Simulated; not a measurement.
Total g(r) from a molecular-dynamics run [in the run: Γ point only, which a denser mesh shifts by -0.1 GPa in pressure and 0.01 eV/Å in forces]. These are PBE (plane waves, PAW) values and carry that method's errors.

| r (Å) | g(r) |
|---|---|
| 1.02 | 0.00 |
| 1.14 | 0.00 |
| 1.26 | 0.00 |
| 1.38 | 0.00 |
| 1.50 | 2.08 |
| 1.62 | 2.69 |
| 1.74 | 0.00 |
| 1.86 | 0.00 |
| 1.98 | 0.00 |
| 2.10 | 0.00 |
| 2.22 | 0.00 |
| 2.34 | 0.00 |
| 2.46 | 0.84 |
| 2.58 | 6.79 |
| 2.70 | 0.22 |
| 2.82 | 0.01 |
| 2.94 | 2.33 |
| 3.06 | 1.29 |
| 3.18 | 0.00 |
| 3.30 | 0.00 |
| 3.42 | 0.00 |
| 3.54 | 0.65 |
| 3.66 | 2.88 |
| 3.78 | 0.08 |
| 3.90 | 1.76 |
| 4.02 | 0.48 |
| 4.14 | 0.17 |
| 4.26 | 0.26 |
| 4.38 | 2.78 |

Q: Which system gave this curve?
(A) CoSi2 (fluorite type), crystal, 1511 K
(B) BN (wurtzite; a metastable form), crystal, 301 K, 7.0 GPa
(C) Ag (fcc), crystal, 1066 K
(D) WSi2 (C11b type), crystal, 300 K, 1.9 GPa

A: B, BN (wurtzite; a metastable form), crystal, 301 K, 7.0 GPa
